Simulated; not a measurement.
A set of related cells and their net magnetic moment of the cell.

Cell A: a slab of Si (diamond, Fd-3m) cut along (100), 71 atoms, rectangular cell of 7.74 × 15.47 Å (119.7 Å²), symmetry Pm within 0.02 Å, 10.0 Å thick under 16 Å of vacuum, in-plane vectors held at the crystal's; planes from bottom to top: H8 | Si8H8 | Si8 × 5 | Cl7, its two faces unlike (dipole correction applied); added, foreign or displaced atoms, above the top plane and below the bottom plane and within the planes: Si2Cl bound through Si to 2 Si at 2.34 Å; three times Si2Cl2 bound through Si to 2 Si at 2.36 Å; 12 times H bound to 1 Si at 1.50 Å; four times H bound to 1 Si at 1.51 Å; spin state with PBE: net moment 1.0 μB a cell, k-point mesh 3×2×1.
```
CELL_PARAMETERS angstrom
      7.73573     0.00000     0.00000
      0.00000    15.47147     0.00000
      0.00000     0.00000    25.53224
ATOMIC_POSITIONS crystal
  Si 0.00000 0.99074 0.34955
  Si 0.00020 0.24487 0.35048
  Si 0.00012 0.49022 0.34974
  Si 0.99988 0.74484 0.35008
  Si 0.50000 0.99074 0.34955
  Si 0.49980 0.24487 0.35048
  Si 0.49988 0.49022 0.34974
  Si 0.50012 0.74484 0.35008
  Si 0.25000 0.01299 0.39992
  Si 0.25000 0.26863 0.40057
  Si 0.25000 0.51253 0.40012
  Si 0.25000 0.76880 0.39997
  Si 0.75000 0.01334 0.39983
  Si 0.75000 0.26937 0.40022
  Si 0.75000 0.51274 0.39998
  Si 0.75000 0.76899 0.40004
  Si 0.25000 0.14024 0.45004
  Si 0.25000 0.39060 0.45720
  Si 0.25000 0.64051 0.44953
  Si 0.25000 0.89071 0.45661
  Si 0.75000 0.14097 0.44961
  Si 0.75000 0.39098 0.45712
  Si 0.75000 0.64056 0.44951
  Si 0.75000 0.89109 0.45660
  Si 0.99981 0.13764 0.50183
  Si 0.99997 0.38799 0.51184
  Si 0.99999 0.63752 0.50154
  Si 0.00000 0.88801 0.51115
  Si 0.50019 0.13764 0.50183
  Si 0.50003 0.38799 0.51184
  Si 0.50001 0.63752 0.50154
  Si 0.50000 0.88801 0.51115
  Si 0.00024 0.01867 0.56009
  Si 0.99978 0.25629 0.56020
  Si 0.00029 0.51942 0.56039
  Si 0.99968 0.75660 0.55953
  Si 0.49976 0.01867 0.56009
  Si 0.50022 0.25629 0.56020
  Si 0.49971 0.51942 0.56039
  Si 0.50032 0.75660 0.55953
  Si 0.25000 0.06055 0.60549
  Si 0.25000 0.21575 0.60734
  Si 0.25000 0.56053 0.60782
  Si 0.25000 0.71769 0.60696
  Si 0.75000 0.05908 0.60730
  Si 0.75000 0.21613 0.60754
  Si 0.75000 0.55987 0.60755
  Si 0.75000 0.71681 0.60718
  H  0.00034 0.03071 0.29616
  H  0.99987 0.89515 0.33954
  H  0.00127 0.27639 0.29506
  H  0.99956 0.14785 0.34611
  H  0.00041 0.53023 0.29637
  H  0.00002 0.39465 0.33973
  H  0.99982 0.77667 0.29473
  H  0.99954 0.64785 0.34556
  H  0.49966 0.03071 0.29616
  H  0.50013 0.89515 0.33954
  H  0.49873 0.27639 0.29506
  H  0.50044 0.14785 0.34611
  H  0.49959 0.53023 0.29637
  H  0.49998 0.39465 0.33973
  H  0.50018 0.77667 0.29473
  H  0.50046 0.64785 0.34556
  Cl 0.25000 0.26154 0.68386
  Cl 0.25000 0.51624 0.68448
  Cl 0.25000 0.76684 0.68268
  Cl 0.75000 0.01415 0.68402
  Cl 0.75000 0.26082 0.68414
  Cl 0.75000 0.51508 0.68410
  Cl 0.75000 0.76243 0.68358
```

Cell B: a slab of Si (diamond, Fd-3m) cut along (100), 70 atoms, rectangular cell of 7.74 × 15.47 Å (119.7 Å²), symmetry Pm within 0.02 Å, 9.9 Å thick under 16 Å of vacuum, in-plane vectors held at the crystal's; planes from bottom to top: H8 | Si8H8 | Si8 × 5 | Cl6, its two faces unlike (dipole correction applied); added, foreign or displaced atoms, above the top plane and below the bottom plane and within the planes: two times Si2Cl bound through Si to 2 Si at 2.35 Å; two times Si2Cl2 bound through Si to 2 Si at 2.36 Å; 12 times H bound to 1 Si at 1.50 Å; four times H bound to 1 Si at 1.51 Å; spin state with PBE: parallel moments, net moment 2.0 μB a cell, k-point mesh 3×2×1.
```
Cl3H8Si24
1.0
    7.73573     0.00000     0.00000
    0.00000    15.47147     0.00000
    0.00000     0.00000    25.53224
Si H Cl
48 16 6
Cartesian
  0.00178  -0.13981   8.93406
  0.00333   3.79012   8.93622
  0.00178   7.59593   8.93406
  0.00333  11.52585   8.93622
  3.86608  -0.13981   8.93406
  3.86453   3.79012   8.93622
  3.86608   7.59593   8.93406
  3.86453  11.52585   8.93622
  1.93393   0.20204  10.22134
  1.93393   4.15469  10.22052
  1.93393   7.93777  10.22134
  1.93393  11.89042  10.22052
  5.80180   0.21345  10.21179
  5.80180   4.17143  10.20489
  5.80180   7.94919  10.21179
  5.80180  11.90717  10.20489
  1.93393   2.17529  11.49122
  1.93393   6.04295  11.66621
  1.93393   9.91102  11.49122
  1.93393  13.77868  11.66621
  5.80180   2.18973  11.47566
  5.80180   6.05460  11.65902
  5.80180   9.92546  11.47566
  5.80180  13.79033  11.65902
 -0.00254   2.13338  12.81105
 -0.00162   6.00621  13.05742
 -0.00254   9.86912  12.81105
 -0.00162  13.74194  13.05742
  3.87041   2.13338  12.81105
  3.86949   6.00621  13.05742
  3.87041   9.86912  12.81105
  3.86949  13.74194  13.05742
  0.00119   0.29658  14.30326
 -0.00322   3.97248  14.29513
  0.00119   8.03232  14.30326
 -0.00322  11.70821  14.29513
  3.86668   0.29658  14.30326
  3.87108   3.97248  14.29513
  3.86668   8.03232  14.30326
  3.87108  11.70821  14.29513
  1.93393   0.94632  15.46906
  1.93393   3.35244  15.49841
  1.93393   8.68205  15.46906
  1.93393  11.08817  15.49841
  5.80180   0.91818  15.51193
  5.80180   3.34780  15.50348
  5.80180   8.65391  15.51193
  5.80180  11.08353  15.50348
  0.01197   0.46733   7.56620
 -0.00156  13.85051   8.69503
  0.02022   4.28875   7.52485
 -0.00575   2.29007   8.80987
  0.01197   8.20306   7.56620
 -0.00156   6.11478   8.69503
  0.02022  12.02448   7.52485
 -0.00575  10.02580   8.80987
  3.85590   0.46733   7.56620
  3.86943  13.85051   8.69503
  3.84765   4.28875   7.52485
  3.87361   2.29007   8.80987
  3.85590   8.20306   7.56620
  3.86943   6.11478   8.69503
  3.84765  12.02448   7.52485
  3.87361  10.02580   8.80987
  1.93393   4.10049  17.44207
  1.93393  11.83623  17.44207
  5.80180  15.69680  17.47194
  5.80180   4.04875  17.45653
  5.80180   7.96107  17.47194
  5.80180  11.78448  17.45653
```

Computed with an electronic-structure code (plane waves, PAW), the program's default PAW set, cutoff 420 eV, 500 eV for r2SCAN. The structures are at rest with PBE, within the held lattices; other levels are single points on them. HSE06 runs on coarser k-point meshes. Neutral cells; Fermi-Dirac smearing of at most 0.05 eV in the solids, energies taken to zero width. The lattices are those relaxed with PBE, so at other levels the solids can be strained, which adds to the spread. Larger cells are relaxed from a start prepared with the learned potential CHGNet, on a coarser mesh till forces fall under 0.03 eV/Å, which some starts already meet. No structure search was made; lower ones may exist. Spin states are those reached from the starting moments, not proven ground states. No correction for cell size. A dispersion term ran beside these levels; it doesn't touch the electrons. Collinear spins.

Values (μB):

```json
[
 {"cell": "A", "PBE": "1.00", "r2SCAN": "1.00", "HSE06": "1.00"},
 {"cell": "B", "PBE": "2.00", "r2SCAN": "2.00", "HSE06": "2.00"}
]
```

With PBE the value of B exceeds that of A by 1 μB. With r2SCAN the value of B exceeds that of A by 1 μB. With HSE06 the value of B exceeds that of A by 1 μB.

The program is a first-principles code.
